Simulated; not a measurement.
Band structure of PtS (P1, 4 atoms in the cell).

```yaml
crystal:
  lattice:
    - [3.49446, 0.00000, 0.00000]
    - [0.00000, 3.49446, 0.00000]
    - [0.00000, 0.00000, 6.11629]
  atoms:
    - { symbol: Pt, position: [0.50866, 0.00831, 0.49944] }
    - { symbol: Pt, position: [0.98384, 0.49218, 0.01744] }
    - { symbol: S, position: [0.98922, 0.00153, 0.72923] }
    - { symbol: S, position: [0.01828, 0.99799, 0.25389] }
```

Method: LDA (PW92), PAW files made with PBE (plane waves).

Settings: basis.ecutwfc = 420 eV; kpoints.mp_grid.grid = 6 6 4; hamiltonian.xc = lda; hamiltonian.pseudopotentials = {kind: paw} (an earlier, softer set of the program's PAW files); scf.occupations.method = fermi_dirac; scf.occupations.width = 0.02 eV; kpoints.band_path.npoints = 8.

The starting cell comes from a database of computed structures (which also holds hypothetical and non-ambient phases and stackings), without a prior relaxation at this level. Its atoms were displaced at random from the sites of space group no. 131. Spin-orbit coupling is off. Spin polarisation is off.

### Question
Predict the gap along the standard path and the places of the band edges.

### Answer
The gap along the path is 0.18 eV, direct at M to within 0.01 eV.

Levels in eV from the top of the valence band on the path, bands 21 to 28:
```csv
point,21,22,23,24,25,26,27,28
Γ,-2.04,-2.00,-1.80,-1.18,3.09,3.29,3.60,5.04
X,-2.02,-0.88,-0.69,-0.59,0.96,2.22,2.98,5.20
M,-2.18,-1.92,-0.26,0.00,0.18,1.15,3.79,5.32
Z,-2.06,-1.89,-0.55,-0.17,1.00,1.87,5.29,5.63
R,-2.01,-1.91,-1.78,-0.78,1.70,3.63,3.82,5.05
A,-1.26,-0.95,-0.43,-0.23,0.97,1.91,2.93,3.38
```

Keys are those of the program.
